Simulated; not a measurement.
Cell and atoms of amorphous Zr₂₀O₄₃Sc₂:

```
CELL_PARAMETERS angstrom
      9.60453     0.30494     0.15127
      0.30494     9.07017     0.04547
      0.15127     0.04547     9.57951
ATOMIC_POSITIONS crystal
  Zr 0.84755 0.78092 0.47277
  Zr 0.65775 0.95120 0.84459
  Zr 0.15684 0.66462 0.19905
  Zr 0.58242 0.39542 0.04113
  Zr 0.00949 0.86432 0.97219
  Zr 0.16926 0.43978 0.89308
  Zr 0.55120 0.73440 0.22006
  Zr 0.52925 0.06304 0.47438
  Zr 0.89708 0.24906 0.88182
  Zr 0.84282 0.13608 0.54767
  Zr 0.77058 0.60780 0.83068
  Zr 0.83617 0.53685 0.21074
  Zr 0.31688 0.63318 0.55607
  Zr 0.16394 0.97594 0.36962
  Zr 0.59150 0.42660 0.44325
  Zr 0.25968 0.30304 0.27768
  Zr 0.27535 0.02690 0.74073
  Zr 0.50361 0.29179 0.75313
  Zr 0.44635 0.05511 0.09467
  Zr 0.01818 0.46091 0.53505
  O  0.84195 0.81136 0.86476
  O  0.08826 0.25160 0.95159
  O  0.96101 0.66048 0.09881
  O  0.17680 0.68582 0.95253
  O  0.15560 0.53200 0.67855
  O  0.08001 0.88992 0.18442
  O  0.46629 0.47187 0.62460
  O  0.74814 0.11965 0.35083
  O  0.81377 0.33260 0.09741
  O  0.99062 0.61523 0.36164
  O  0.80258 0.09238 0.75654
  O  0.68589 0.60448 0.03965
  O  0.09074 0.97388 0.81071
  O  0.42999 0.28143 0.13754
  O  0.29941 0.04070 0.51797
  O  0.74790 0.73346 0.30109
  O  0.41956 0.47680 0.91194
  O  0.49966 0.05803 0.70113
  O  0.96511 0.27889 0.64563
  O  0.37023 0.70131 0.13207
  O  0.32394 0.78712 0.70192
  O  0.60233 0.48365 0.23770
  O  0.59144 0.74656 0.79986
  O  0.86023 0.62187 0.61928
  O  0.45326 0.26526 0.39884
  O  0.95183 0.47840 0.86606
  O  0.81085 0.41990 0.41280
  O  0.69128 0.39244 0.83769
  O  0.29612 0.25676 0.77559
  O  0.60349 0.89569 0.05297
  O  0.49670 0.94719 0.29702
  O  0.97866 0.94940 0.48590
  O  0.26564 0.08657 0.21450
  O  0.64286 0.24480 0.57830
  O  0.57381 0.16901 0.94200
  O  0.88547 0.05750 0.02281
  O  0.70500 0.93144 0.55198
  O  0.35885 0.95596 0.93203
  O  0.21518 0.45812 0.42625
  O  0.18244 0.44712 0.13203
  O  0.22418 0.75957 0.39380
  O  0.49590 0.64741 0.42440
  O  0.05083 0.20718 0.34605
  Sc 0.38618 0.71986 0.90431
  Sc 0.89228 0.15490 0.20865
```

Methods: PBE, scalar-relativistic without spin-orbit coupling; r2SCAN, scalar-relativistic without spin-orbit coupling; HSE06, scalar-relativistic without spin-orbit coupling. Neutral PBE cell, which sets geometry, pressure and energy: sampling: a 2×2×2 Γ-centred mesh; Fermi-Dirac width 0.02 eV; no spin polarisation. Exact exchange is cut at the faces of this 9 Å cell, which leaves hybrid gaps a finite-size error.

It comes from a melt-quench run on a machine-learned potential (CHGNet), relaxed afterwards by DFT. O atoms were pushed apart during the dynamics, to hinder bonds among them. The hot cell started wider than the set density and was brought back towards it in steps. It is the lowest in DFT energy of 2 quenches. It is a model cell: composition and starting density were chosen by hand, and all elements were melted together. No dispersion term was used. The simulated quench is rapid and tends to freeze in more defects than a deposited or slowly cooled glass has. Values belong to this one cell and scatter from quench to quench. Volume and shape were free in the relaxation.

Give the pressure and the spacing of the highest filled and lowest empty levels.


The pressure on a 2×2×2 Γ-centred mesh is 0.03 GPa. The largest force and stress component on that mesh (the relaxation ran on the zone centre alone) comes out as 0.11 eV/Å and 0.1 GPa and the level gap on a 2×2×2 Γ-centred mesh (PBE) comes out as 3.48 eV. The level gap at the zone centre (PBE) comes out as 3.53 eV and the level gap at the zone centre (r2SCAN) comes out as 3.96 eV. The level gap at the zone centre (HSE06) comes out as 5.02 eV. The distance between the nearest levels spread over more than a fifth of the atoms or a third of the atoms of their main element (six at least) (PBE, zone centre) comes out as 3.67 eV.

At PBE and the zone centre, how localised are the states just below and above the Fermi level (participation number: the atoms over which a state spreads)?

The highest filled state is spread over 11.2 atoms' worth, largest on O22, with weights by element (charge in smoothed Voronoi cells) O 0.94, Zr 0.05, Sc 0.00. The lowest empty state is spread over 17.5 atoms' worth, largest on Zr18, with weights by element (charge in smoothed Voronoi cells) Zr 0.60, O 0.37, Sc 0.04.

At PBE the levels at the filled edge of the gap are localised (band-tail or defect states).

Neighbours within Zr-Zr 3.41 Å, Zr-O 2.60 Å, Zr-Sc 3.41 Å, O-O 1.58 Å, O-Sc 2.60 Å, Sc-Sc 3.41 Å count as bonded. Two cations that share two anions don't count as bonded, nor two that share one unless they lie closer than Zr-Zr 3.32 Å, Zr-Sc 3.32 Å, Sc-Sc 3.32 Å.

Added carriers, by PBE, scalar-relativistic without spin-orbit coupling on the zone centre alone. Charged cells keep the cell fixed and stand in a uniform background, with no image correction, at a width of 0.01 eV; where the count is odd the moment is locked at 1 μB, unless the neutral cell bore moments. Each starts from the undistorted neutral geometry alone. PBE's self-interaction favours spread-out carriers, so it can miss traps that a hybrid finds.

What happens at PBE when the cell takes an extra electron and the atoms relax?

Relaxation lowers the charged cell by 0.22 eV. The largest moves are O28 0.13 Å, O55 0.13 Å, Sc65 0.12 Å, O37 0.11 Å. The level that holds the added charge spreads over 8.3 atoms' worth, most on Zr18 (weight 0.26): a partly localised carrier. Bonds broken: Zr8-O28. Made neutral again at that geometry, the cell lies +0.41 eV from the neutral start.

What happens at PBE when the cell takes a hole and the atoms relax?

Relaxation lowers the charged cell by 0.15 eV. The largest moves are O33 0.20 Å, Zr6 0.09 Å, O46 0.09 Å, Zr20 0.08 Å. The level that was emptied spreads over 5.3 atoms' worth, most on O22 (weight 0.37): a localised (trapped) carrier, which neighbours of that atom can share. No bond crosses its cut-off with a change of over 0.15 Å (metal-metal contacts aside). Made neutral again at that geometry, the cell lies +0.42 eV from the neutral start.
